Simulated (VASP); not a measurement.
# SrO: stress against strain

SrO (rock salt, Fm-3m, 17.625 Å³/atom and stress up to 0.06 GPa in the relaxed cell, cube axes along x, y and z) under a strain ε along a cube axis (axis z), the other axes held. PBE in VASP (plane waves, PAW), 600 eV, 10×10×10 Γ-centred mesh, Gaussian smearing 0.05 eV; ions are relaxed, or left where forces stay under 0.02 eV/Å, within the symmetry of each cell. Stress is positive for a compressed cell.

Here s stands for strain and y for stress zz.

```
strain (%)  stress zz (GPa)
----------  ---------------
-1.50                  2.61
-1.00                  1.66
-0.50                  0.77
0.00                  -0.06
0.50                  -0.84
1.00                  -1.58
1.50                  -2.26
3.00                      ?
```

Question: Using a straight line, estimate the missing y at s = 3.00 from the other rows, showing the fit.

Answer: Means: s 0, y 0.043. About the means, the sum of products is -11.350 and the sum of squares of s is 7.0000; the slope is their ratio. Least squares gives y = 0.043 - 1.6214·s. Residuals (row less fit): 0.135, -0.004, -0.084, -0.103, -0.072, -0.002, 0.129; standard error 0.107 (degrees of freedom: 5). The slope gives the elastic constant C11 = 162 ± 4 GPa (± standard error of the fit, which holds the terms cut off). At the withheld row, y = 0.043 - 1.6214 × 3.0 = -4.821 GPa. The calculation gives -4.05 GPa, 0.771 GPa above the prediction (11.6 % of the range of y in the table). The row lies outside the fitted rows, so this is an extrapolation. From the scatter of the fitted rows alone, a prediction at this place has a standard error of 0.167 GPa, so the miss is 4.6 times that.

A polynomial of degree 2 through the 12 other runs of the series gives -3.98 there, so most of the miss is curvature that the fit leaves out. Rows are the converged runs of the series near zero and its far end, less any whose ions stayed unrelaxed beside relaxed ones; series whose fitted rows scatter by over a few per cent of the range, as at a crossing or softening among them, aren't shown in this form. Most that stay on the fit to the last digits aren't either.
